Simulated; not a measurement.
An input (PBE, PAW, 420 eV (no SOC), earlier PAW set):

Input:
```yaml
crystal:
  lattice:
    - [0, 2.9749238989, 2.9749238989]
    - [2.9749238989, 0, 2.9749238989]
    - [2.9749238989, 2.9749238989, 0]
  atoms:
    - { symbol: P, position: [0.75, 0.75, 0.75] }
    - { symbol: In, position: [0, 0, 0] }
basis: { ecutwfc: 420, ecutrho_ratio: 4, xc_grid: 2, fft_grid_basis: typed }
kpoints: { mp_grid: { grid: [10, 10, 10] } }
hamiltonian:
  xc: pbe
  dispersion: none
  pseudopotentials: { paw: { folder: ./paw }, kind: paw }
scf: { occupations: { method: fermi_dirac, width: 0.05 } }
relax: { f_tol: 0.01, max_steps: 60, cell: { stress_tol: 0.02, p_target: 0.7 } }
output: { forces: true, stress: true }
checkpoint: { write: state.ck, write_every: 1000 }
```

Question: Which symmetry and how many k-points will the program report, and about how many plane waves at Γ?

Answer: Space group F-43m (ITA 216) with 24 operations, k-points 47 of 1000, and 965 plane waves at Γ.

Load acts through the strain it causes; cell and atoms are relaxed under it. Stability against distortions was not tested. The cell was made from InP in the zinc blende structure (space group F-43m, No. 216) by this change: pressure 0.7 GPa.
